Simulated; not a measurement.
**Formation energies carbides, borides, silicides and germanides: r2SCAN from PBE**

Each is the energy of the compound less that of its elements in their usual solids (graphite, black P, α-B, solid Br, I and Hg) or diatomic gases, per atom. Values in eV/atom. Rows that turn metallic or change their spin order or moment between the two levels are left out.

Plane-wave PAW calculations with the program, its default PAW set, cutoff 420 eV, 500 eV for r2SCAN. The structures are at rest with PBE; other levels are single points on them. Neutral cells; Fermi-Dirac smearing of at most 0.10 eV in the solids, energies taken to zero width. The lattices are those relaxed with PBE, so at other levels the solids can be strained, which adds to the spread. A dispersion term (D3(BJ), or D4 for r2SCAN) was computed beside these levels and is taken off wherever the name lacks it. Static lattices, no vibrational contributions. Spin states are those reached from the starting moments, not proven ground states. The moment in row 7 is that of elemental nickel, the reference solid. † marks rows with a model cell or a structure that isn't matched here to a measured phase.
- A relaxation starts from a structure prepared with the learned potential CHGNet (row 6).
- A relaxation runs on a coarser mesh than the energies (row 6).

```
system                                spin state with PBE    PBE  r2SCAN
---------------------------  ----------------------------  -----  ------
1. RuSi2 (P4₂/mnm) †                  solids without spin  -0.18     ___
2. Mo3Si (A15 (Cr3Si type))           solids without spin  -0.32   -0.33
3. NbSi2 (P6₂22)                      solids without spin  -0.56   -0.53
4. ZrSi2 (Cmcm)                       solids without spin  -0.67   -0.66
5. Ga3Ge13 (Imm2) †                   solids without spin   0.05    0.06
6. Li4Si23 (Pm-3n) †                  solids without spin   0.04    0.06
7. NiSi (Pnma)               Ni: net moment 0.6 μB a cell  -0.50   -0.48
8. MoSi2 (I4/mmm)                     solids without spin  -0.49   -0.47
```

Task: What does a linear fit of the r2SCAN value to the PBE value predict for the withheld row, and how well does it hold?

Result: With x = the PBE value and y = the r2SCAN value, the seven complete rows give Σx = -2.45, Σy = -2.35, Σx² = 1.3591, Σxy = 1.3203. The slope is b = (nΣxy − ΣxΣy)/(nΣx² − (Σx)²) = 0.992 and the intercept a = (Σy − bΣx)/n = 0.011 eV/atom. The fitted rows themselves scatter about the line by 0.01 eV/atom (root mean square; median size 0.01), most for row 2 (-0.02). For row 1, x = -0.18 gives y = 0.011 + (0.992) × (-0.18) = -0.17 eV/atom. The run itself gives -0.18 eV/atom, so the line misses by 0.01 eV/atom.
